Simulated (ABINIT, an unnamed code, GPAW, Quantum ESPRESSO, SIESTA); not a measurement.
**NaMg₆Si (Amm2, 8 atoms in the cell) computed with different codes at matched settings**

Self-consistent single point.

```
NaMg6Si
1.0
    5.01920     0.00000     0.00000
    0.00000     3.16927     5.55771
    0.00000    -3.16927     5.55771
Na Mg Si
1 6 1
Cartesian
  2.50960   0.00000   7.41309
  2.50960   1.59434   4.62979
  2.50960  -1.59434   4.62979
  0.00000   1.61861   6.49673
  0.00000  -1.61861   6.49673
  0.00000   0.00000   3.68554
  0.00000   0.00000   9.28070
  2.50960   0.00000   1.82937
```

All programs got the same cell, k-point mesh and kind of occupations (in the unnamed code's words: kpoints.mp_grid.grid = 4 3 3; scf.occupations.method = gaussian; scf.occupations.width = 0.01 Ry); potentials, basis and cutoffs are each program's usual ones.

```tsv
code	model	pressure (GPa)	largest force (eV/Å)	k-points	cutoff
Quantum ESPRESSO	PBEsol, GBRV 1.5 ultrasoft (PBESOL) pseudopotentials	-0.68	0.203	12	40 Ry
unnamed code	PBEsol, PAW files made with PBE	-0.69	0.203	12	default
SIESTA	GGA PBEsol, numerical atomic orbitals DZP, PseudoDojo PBEsol standard norm-conserving potentials (rewritten from UPF to PSML)	1.66	0.182	20	grid 400 Ry
GPAW	PBEsol, GPAW PAW datasets PBEsol (made by gpaw-setup)	-0.68	0.201	12	850 eV
ABINIT	PBEsol, norm-conserving pseudopotentials (PseudoDojo nc-sr-04 PBEsol standard)	-0.66	0.201	12	44 Ha
```

Size of the force on each atom (eV/Å): Sizes of forces hide their directions.

| code | Na1 | Mg2 | Mg3 | Mg4 | Mg5 | Mg6 | Mg7 | Si8 |
|---|---|---|---|---|---|---|---|---|
| Quantum ESPRESSO | 0.010 | 0.013 | 0.013 | 0.203 | 0.203 | 0.170 | 0.059 | 0.036 |
| unnamed code | 0.010 | 0.013 | 0.013 | 0.203 | 0.203 | 0.170 | 0.058 | 0.036 |
| SIESTA | 0.011 | 0.029 | 0.029 | 0.177 | 0.177 | 0.182 | 0.040 | 0.021 |
| GPAW | 0.010 | 0.013 | 0.013 | 0.201 | 0.201 | 0.167 | 0.059 | 0.036 |
| ABINIT | 0.007 | 0.015 | 0.015 | 0.201 | 0.201 | 0.165 | 0.055 | 0.036 |

The starting cell comes from a database of computed structures (which also holds hypothetical and non-ambient phases and stackings), without a prior relaxation at this level.

### Question
Why do the programs differ, and what cannot be compared?

### Answer
Differences of this kind can come from the potentials, where these differ, and from what each basis and cutoff leave unconverged. The valence holds different numbers of electrons (Quantum ESPRESSO 73, the unnamed code 73, SIESTA 73, GPAW 71, ABINIT 73). The zero of total energies and Fermi levels follows the potentials and each program's conventions, so they are not compared here. SIESTA uses small atom-centred bases, whose incompleteness enters pressures, forces and empty levels differently from a plane-wave cutoff. The unnamed code's pressure is given at a fixed set of plane waves, as the other plane-wave codes print theirs. The programs reduce the same mesh by symmetry to different extents, which changes the work and not the result. In the pressure, SIESTA (by 2.34) lies more than 1 GPa from the median of the plane-wave programs. In the force vectors, SIESTA (by 0.098) lies more than 0.08 eV/Å from the median of the plane-wave programs.

Left out of this page: CP2K (unsound by tests on forces, stress, charge or solver warnings); Elk and FLEUR (not drawn, or without a comparable value).

Keys are those of the unnamed code.
